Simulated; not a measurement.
## P under a change: biaxial strain +2.19 %, plane normal [001], relaxed out of plane

Take black phosphorus, P (space group Cmce, No. 64; a = 3.351 Å, b = 9.888 Å, c = 3.819 Å; layered, stacked along the Cartesian y axis; relaxed with 0.1 eV smearing) as the base. PBEsol-D3(BJ) overbinds this crystal: on relaxation c shrank from a starting 4.376 Å to about 3.82 Å, and the collapsed cell is metallic, whereas real black phosphorus at ambient pressure is a semiconductor. The response below is that of the collapsed cell. Axes: x, y, z lie along a, b, c of the conventional cell.

It is then changed as follows: tensile biaxial strain of 2.19 % in the plane normal to [001], as in epitaxy on a mismatched substrate; the out-of-plane cell vector and the atoms relax.

Calculations: PBEsol-D3(BJ)/PAW, scalar-relativistic without spin-orbit coupling, earlier PAW set. Γ-centred 18×18×15 mesh, Fermi–Dirac width 0.1 eV.

The volume per atom grows by 0.41 Å³, from 15.82 Å³ to 16.23 Å³ and the space group stays Cmce (No. 64). The shortest interatomic distance increases by 0.029 bohr to 4.253 bohr and the pressure (mean of the normal stresses, compression positive) goes from zero to -2.0 GPa. The band gap stays zero and the out-of-plane strain is -1.77 %. The ratio −ε⊥/ε∥ is 0.81 and the mean in-plane stress (compression positive) comes out as -2.9 GPa.

Cost of the whole job for the changed cell (relaxation, final SCF and bands): very roughly 2.6 core-minutes.

Whether these cells are dynamically stable was not tested.
